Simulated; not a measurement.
CO on the 1x1 (110) surface of bcc W, one in a 2x2 cell, energies for each (28.7 Å²). Energies are against CO(g), without zero-point or thermal terms; each row is named by its start.

Computed with PBE (plane waves to 420 eV, PAW).

Model: 18-atom slab, 6.6 Å thick at the start under the adsorbate (thin: gaps and levels are the slab's own), 6x6x1 mesh, Fermi-Dirac 0.1 eV, dipole correction, 8 atoms held, the rest relaxed; each run with such symmetry as its start has; no spin, no spin-orbit, no U, no dispersion correction.

A negative adsorption energy means that the adsorbate is more stable on the surface than in its reference. Starts that drift may end in the same place. Heights count from the host atoms within 0.3 Å of the top one.

| starting site | E_ads (eV) | height (Å) | nearest host atom (Å) | bonded to | Δ work function (eV) | lateral drift (Å) |
|---|---|---|---|---|---|---|
| top W | -1.81 | 2.11 | W 2.04 | W | 0.65 | 0.0 |
| hollow W-W-W | -1.87 | 1.81 | W 2.03 | 3 W | 0.78 | 0.6 |
| bridge W-W (span 2.8 Å) | -1.49 | 1.73 | W 2.20 | 2 W | 0.94 | 0.0 |
| bridge W-W (span 3.2 Å) | -1.64 | 1.44 | W 2.20 | 4 W | 1.15 | 0.0 |
